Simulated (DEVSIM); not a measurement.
Device: Au/ZrO2/SiO2/n-Si capacitor, at 300 K.

Layer 1 from the left is ZrO2, thickness (nm) 11.0. Layer 2 from the left is SiO2, thickness (nm) 1.30. Layer 3 from the left is Si, thickness (nm) 1200, Nd (cm⁻³) 2.3e17.

Metal gate on the left, work function 5.1 eV. Fixed charge at the semiconductor interface 0 cm⁻² (in units of +e); no interface traps.

Constants are typed, rounded textbook-type inputs, not results; the design itself was drawn at random and stands for no fabricated device. Values at 300 K.

ZrO2: gap (eV) 5.7, affinity (eV) 2.6, permittivity 25. SiO2: gap (eV) 9, affinity (eV) 0.9, permittivity 3.9. Si: gap (eV) 1.124, affinity (eV) 4.05, permittivity 11.7, Nc (cm⁻³) 2.86e19, Nv (cm⁻³) 3.1e19.

Model (solved in DEVSIM): 1D Poisson equation in equilibrium, Boltzmann statistics, complete ionisation; no quantum confinement or tunnelling. Metal contacts follow the ideal Schottky-Mott rule: no Fermi-level pinning, no interface dipoles.

**Question.** What does the simulation give for the flat-band voltage, the threshold voltage (band bending 2φF)?

**Answer.** flat-band voltage 0.93 V; threshold voltage (band bending 2φF) -0.17 V.
